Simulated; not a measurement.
Consider a 16-atom cell of Ag(Ga,In)S2 started in the chalcopyrite structure, site fractions Ga 0.750, In 0.250, short-range order -0.33 among the nearest mixed sites of the first mixed sublattice (0 is random, a negative value favours unlike neighbours), space group P-4 at the end, an ordered arrangement that its symmetry holds. Its start:

```
Ag4Ga3InS8
1.0
    5.81128     0.00000     0.00000
    0.00000     5.81128     0.00000
    0.00000     0.00000    10.82164
Ag In Ga S
4 1 3 8
Direct
  0.00000   0.00000   0.00000
  0.50000   0.50000   0.50000
  0.00000   0.50000   0.24393
  0.50000   0.00000   0.75607
  0.00000   0.00000   0.50000
  0.50000   0.50000   0.00000
  0.50000   0.00000   0.24176
  0.00000   0.50000   0.75824
  0.22965   0.26705   0.63744
  0.71620   0.74940   0.12051
  0.74940   0.28380   0.87949
  0.26705   0.77035   0.36256
  0.28380   0.25060   0.12051
  0.77035   0.73295   0.63744
  0.73295   0.22965   0.36256
  0.25060   0.71620   0.87949
```

All values below come from PBE (plane waves to 420 eV, PAW). No spin–orbit coupling; PBE gaps are too small against experiment. Its k-point mesh 4×4×2, Fermi–Dirac width 0.01 eV.

Predict the alloy's volume, bond lengths and gap.


- volume per atom = 22.90 Å³
- Ag–S bonds (within 1.22 times the sum of covalent radii) = 2.568 Å on average, from 2.562 to 2.575 (16)
- Ga–S bonds (within 1.22 times the sum of covalent radii) = 2.320 Å on average, from 2.316 to 2.324 (12)
- In–S bonds (within 1.22 times the sum of covalent radii) = 2.500 Å on average, from 2.500 to 2.500 (4)
- PBE gap over the mesh and listed points off it = 0.75 eV
